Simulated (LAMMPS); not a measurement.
Consider a symmetric tilt boundary about [1-10] in SiC (zinc blende), boundary plane (332) of one grain on (-3-32) of the other (0 K).

Method: classical force field (static), pair style edip/multi, file SiC.edip, run in LAMMPS.

```json
{
 "boundary energy (lowest found)": "1.68 J/m²",
 "excess_volume": "0.37 Å",
 "Σ": "11",
 "rotation_about_the_axis": "129.5 °",
 "disorientation (full cubic symmetry)": "50.48 °",
 "largest_excess_energy_of_an_atom": "1.1 eV",
 "lattice constant at 0 K": "4.362 Å",
 "cost": "roughly 12 core-minutes"
}
```

Potential: file SiC.edip of the LAMMPS distribution.

Caution: the lowest energy was reached by 1 of 57 starts, so a lower structure may have been missed. Caution: in zinc blende a boundary also has a polarity, which the axes of the two grains fix.
